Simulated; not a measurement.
**PbI2 (P6₃mc, No. 186)**

Method: r²SCAN+rVV10 (plane waves, PAW).

Run with plane-wave cutoff 560 eV, 12×12×4 k mesh (along the axes of the cell as run), Fermi–Dirac smearing 0.01 eV, scalar-relativistic PAW data made under PBE.

Cell (relaxed at this level):

```
PbI2
1.0
    4.55994     0.00000     0.00000
   -2.27997     3.94903     0.00000
    0.00000     0.00000    14.13823
Pb I
2 4
Cartesian
  0.00000   2.63268   0.00033
  2.27997   1.31634   7.06944
  0.00000   2.63268   5.18755
  2.27997   1.31634  12.25667
  0.00000   0.00000   8.95035
  0.00000   0.00000   1.88124
```

```yaml
band_gap: 2.60 eV (on the SCF k mesh)
```

Spin–orbit coupling is not included; with these elements it can move the gap by several tenths of an eV or more.
